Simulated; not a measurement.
Carrier properties of BaTiO$_{3}$ under load (space group P4/mmm)

```
CELL_PARAMETERS angstrom
      3.95777     0.00000     0.00000
      0.00000     3.95777     0.00000
      0.00000     0.00000     4.01780
ATOMIC_POSITIONS crystal
  Ba 0.50000 0.50000 0.50000
  Ti 0.00000 0.00000 0.00000
  O  0.50000 0.00000 0.00000
  O  0.00000 0.50000 0.00000
  O  0.00000 0.00000 0.50000
```

These are PBEsol with spin-orbit coupling, rigid bands (plane waves, PAW) values and carry that method's errors. Condition of this run: uniaxial stress zz = -3 GPa (compression positive) with spin-orbit coupling (the target of the relaxation). Geometry: cell and atoms relaxed with PBEsol, then loaded as said.

```json
{
 "band_gap": "1.76 eV",
 "electron conductivity mass (300 K, dilute)": "0.78 (x), 0.78 (y), 0.56 (z) mₑ",
 "hole conductivity mass (300 K, dilute)": "1.42 (x), 1.42 (y), 3.9 (z) mₑ",
 "effective density of states N_c (300 K)": "5.1e19 cm⁻³",
 "effective density of states N_v (300 K)": "2.0e20 cm⁻³",
 "density_of_states_mass_electrons": "1.61 mₑ",
 "density_of_states_mass_holes": "4.0 mₑ",
 "Seebeck coefficient, n-type 1e19 cm⁻³, 300 K": "-401 μV/K",
 "Seebeck coefficient, p-type 1e19 cm⁻³, 300 K": "536 μV/K"
}
```

Rigid bands; masses and Seebeck coefficients take one relaxation time τ for all states and one kind of carrier; polarons and phonon drag are left out.

BaTiO3 under load (space group P4/mmm) is not the form stable at room temperature and pressure; it is the non-polar cubic perovskite stretched along z, with Ti held at the centre of its octahedron by symmetry. Free to move, Ti would shift off centre and make the crystal ferroelectric, which would change the gap and masses.
